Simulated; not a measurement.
# rock-salt TiN (0 0 1) on silicon (0 0 1), 2 Sb added to 5 surface sites at each interface (film strained to the substrate, started from cuts of the bulks and a machine-learned relaxation; slabs Si60 and N48Ti48Sb4, which can lie off the formulas)

A periodic stack without vacuum, rock-salt TiN (0 0 1) on silicon (0 0 1), 2 Sb added to 5 surface sites at each interface (film strained to the substrate, started from cuts of the bulks and a machine-learned relaxation; slabs Si60 and N48Ti48Sb4, which can lie off the formulas): substrate slab Si60, film N48Ti48Sb4, surface cells [[-3, -1], [-1, -2]] and [[0, -2], [4, 2]], film strained by +1.8 and +1.8 %, outermost planes Si/Si and NTi/NTi as cut, which need not be the usual terminations and can put a slab off its formula.

The start was prepared with a machine-learned potential, and the result is one local minimum, with the in-plane cell held and forces under 0.04 eV/Å; the film can end far from its bulk form.

Level of theory: PBE (plane waves to 420 eV, PAW). Scalar-relativistic, without spin–orbit coupling; the runs are not spin-polarised. Its k-point mesh 3×3×1, Fermi–Dirac width 0.05 eV.

* **interface area**: 74.8 Å²
* **period**: 32.66 Å
* **heights between the nearest atoms of the two slabs at the two interfaces**: 0.91 and 0.49 Å
* **Sb–Si contacts across the interfaces within 1.22 times the sum of covalent radii**: 10, mean 2.72 Å
* **Si–Ti contacts across the interfaces within 1.22 times the sum of covalent radii**: 1, mean 3.28 Å
* **estimate of the barrier**: withheld, since the Fermi level falls at or inside a band of the host, which a slab this thin can't settle
* **slope of the mean potential energy in the substrate**: +1.1 MV/cm × e

```
CELL_PARAMETERS angstrom
      8.64290    -0.00241    -0.32031
     -0.00204     8.64800    -0.12058
     -2.97287     0.39540    32.78730
ATOMIC_POSITIONS crystal
  Si 0.73370 0.56742 0.07087
  Si 0.29077 0.78738 0.06100
  Si 0.51042 0.18495 0.06355
  Si 0.15820 0.37340 0.06196
  Si 0.91588 0.96157 0.06048
  Si 0.53689 0.52673 0.01457
  Si 0.04300 0.79002 0.01788
  Si 0.34021 0.32461 0.01273
  Si 0.95293 0.53314 0.03675
  Si 0.68272 0.06308 0.02454
  Si 0.87420 0.26804 0.14648
  Si 0.47170 0.47769 0.14940
  Si 0.64906 0.88439 0.14745
  Si 0.25577 0.07864 0.14746
  Si 0.06447 0.67734 0.14540
  Si 0.64921 0.36463 0.10911
  Si 0.25874 0.57523 0.10554
  Si 0.42508 0.98198 0.10387
  Si 0.04673 0.17166 0.10024
  Si 0.83182 0.78505 0.10795
  Si 0.80827 0.57824 0.23052
  Si 0.40157 0.77798 0.23145
  Si 0.60404 0.17939 0.23077
  Si 0.20454 0.37766 0.23112
  Si 0.00146 0.97560 0.23105
  Si 0.58515 0.68082 0.19045
  Si 0.18091 0.87613 0.18895
  Si 0.38180 0.27743 0.18916
  Si 0.98699 0.47554 0.18774
  Si 0.78338 0.07730 0.18906
  Si 0.94380 0.28141 0.31436
  Si 0.54411 0.48038 0.31481
  Si 0.74579 0.87657 0.31467
  Si 0.34465 0.07621 0.31442
  Si 0.14569 0.67812 0.31560
  Si 0.72323 0.38039 0.27247
  Si 0.32262 0.57737 0.27321
  Si 0.52567 0.97816 0.27268
  Si 0.12308 0.17736 0.27265
  Si 0.92725 0.77700 0.27327
  Si 0.87670 0.57930 0.40214
  Si 0.49816 0.77947 0.40223
  Si 0.68441 0.17894 0.39596
  Si 0.27803 0.38590 0.39619
  Si 0.09086 0.97277 0.39602
  Si 0.66541 0.67907 0.35738
  Si 0.27633 0.87269 0.35737
  Si 0.46135 0.27899 0.35559
  Si 0.05519 0.48465 0.35740
  Si 0.86789 0.07863 0.35546
  Si 0.98963 0.21233 0.47494
  Si 0.59029 0.40954 0.48883
  Si 0.86901 0.95048 0.48888
  Si 0.45623 0.14761 0.47481
  Si 0.22280 0.68056 0.47536
  Si 0.78747 0.37254 0.44248
  Si 0.41823 0.56668 0.44133
  Si 0.62696 0.98645 0.44256
  Si 0.20387 0.17937 0.43596
  Si 0.99423 0.79294 0.44121
  N  0.18902 0.55618 0.65411
  N  0.69018 0.55578 0.65330
  N  0.44066 0.80656 0.65404
  N  0.93866 0.80672 0.65332
  N  0.19028 0.05537 0.65393
  N  0.69018 0.05681 0.65407
  N  0.43941 0.30700 0.65383
  N  0.93964 0.30582 0.65409
  N  0.41366 0.56056 0.59071
  N  0.90752 0.55583 0.58931
  N  0.65913 0.80596 0.58947
  N  0.15422 0.80125 0.59082
  N  0.41541 0.06531 0.59237
  N  0.90854 0.05814 0.58997
  N  0.65970 0.30328 0.59012
  N  0.15504 0.29651 0.59252
  N  0.25258 0.55719 0.78329
  N  0.75259 0.55761 0.78291
  N  0.50314 0.80762 0.78319
  N  0.00255 0.80737 0.78267
  N  0.25272 0.05727 0.78311
  N  0.75241 0.05731 0.78275
  N  0.50205 0.30720 0.78315
  N  0.00249 0.30730 0.78285
  N  0.47175 0.55682 0.71950
  N  0.97165 0.55694 0.71972
  N  0.72198 0.80690 0.71967
  N  0.22177 0.80680 0.71940
  N  0.47192 0.05706 0.71949
  N  0.97190 0.05685 0.71987
  N  0.72161 0.30693 0.71954
  N  0.22134 0.30677 0.71944
  N  0.31439 0.55864 0.91270
  N  0.81726 0.56101 0.91207
  N  0.57057 0.80773 0.91195
  N  0.06682 0.80871 0.91223
  N  0.31439 0.05888 0.91261
  N  0.81658 0.05768 0.91269
  N  0.55841 0.30489 0.91090
  N  0.06421 0.30834 0.91304
  N  0.53474 0.55782 0.84896
  N  0.03472 0.55812 0.84861
  N  0.78533 0.80790 0.84862
  N  0.28488 0.80793 0.84850
  N  0.53506 0.05740 0.84878
  N  0.03433 0.05779 0.84860
  N  0.78407 0.30811 0.84789
  N  0.28390 0.30771 0.84941
  Ti 0.43796 0.55769 0.65475
  Ti 0.94158 0.56036 0.65529
  Ti 0.68874 0.80154 0.65539
  Ti 0.19316 0.80463 0.65492
  Ti 0.43602 0.05464 0.65446
  Ti 0.94447 0.05297 0.65563
  Ti 0.68528 0.31054 0.65555
  Ti 0.19572 0.30811 0.65464
  Ti 0.14603 0.56446 0.59192
  Ti 0.66600 0.54830 0.59089
  Ti 0.42293 0.79720 0.59185
  Ti 0.90313 0.81338 0.59094
  Ti 0.15539 0.05361 0.59178
  Ti 0.66263 0.06129 0.59380
  Ti 0.41212 0.30762 0.59163
  Ti 0.91014 0.30033 0.59381
  Ti 0.50327 0.55922 0.78405
  Ti 0.00285 0.55841 0.78402
  Ti 0.75514 0.80786 0.78397
  Ti 0.25145 0.80799 0.78385
  Ti 0.50413 0.05581 0.78420
  Ti 0.00223 0.05641 0.78396
  Ti 0.75422 0.30699 0.78373
  Ti 0.25061 0.30635 0.78400
  Ti 0.21859 0.55594 0.71904
  Ti 0.72417 0.55553 0.71839
  Ti 0.47420 0.80620 0.71905
  Ti 0.96857 0.80804 0.71848
  Ti 0.22011 0.05658 0.71895
  Ti 0.72266 0.05769 0.71858
  Ti 0.47232 0.30821 0.71899
  Ti 0.97013 0.30614 0.71870
  Ti 0.56483 0.56064 0.91049
  Ti 0.06399 0.56221 0.90912
  Ti 0.81981 0.80823 0.90920
  Ti 0.30959 0.81195 0.91085
  Ti 0.56840 0.05695 0.90962
  Ti 0.06098 0.05526 0.90905
  Ti 0.82162 0.30815 0.90991
  Ti 0.30932 0.30408 0.91250
  Ti 0.28855 0.55571 0.84791
  Ti 0.77973 0.55340 0.84752
  Ti 0.52968 0.80606 0.84770
  Ti 0.03898 0.80729 0.84688
  Ti 0.28715 0.05993 0.84750
  Ti 0.78088 0.06234 0.84714
  Ti 0.53183 0.30905 0.84812
  Ti 0.03522 0.30864 0.84716
  Sb 0.30259 0.94479 0.51709
  Sb 0.18684 0.41595 0.51673
  Sb 0.45575 0.81760 0.99769
  Sb 0.76188 0.34172 0.99089
```
